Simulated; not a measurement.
InN: x(Ga) = 0.167, 12 atoms, P3m1

Take InN in the wurtzite structure (space group P6_3mc, No. 186; a = 3.537 Å, c = 5.714 Å) as the base.

The other end (x = 1) is GaN in the wurtzite structure (space group P6_3mc, No. 186): 11.37 Å³/atom, gap 1.88 eV.

One thing is altered: Ga replaces 16.7 % of the In, ordered in a cell of 12 atoms (starting symmetry P3m1) and fully relaxed.

All numbers come from PBEsol/PAW, no spin-orbit coupling. Settings: 11×11×2 k-points, 0.05 eV Fermi–Dirac smearing, for the changed cell.

```csv
quantity,base,changed,shift
volume per atom,15.48 Å³,14.80 Å³,-0.68 Å³
density,6.91 g/cm³,6.81 g/cm³,-0.10 g/cm³
band gap,zero,zero,–
mixing energy (to 0.01 eV only: unlike meshes or grids),–,+0.04 eV/atom,–
deviation of the volume from the linear (Vegard-type) interpolation,–,0.0 %,–
mean first-shell distances,–,"In–N 2.144 Å (end compound 2.156 Å), Ga–N 2.042 Å (end compound 1.946 Å)",–
```

These are small ordered cells, not random alloys; other orderings at the same x differ. No phonon test of stability was made. The final runs are not spin-polarised. A zero or small gap of In5GaN6 and InN can be the functional's error rather than a property of the material.
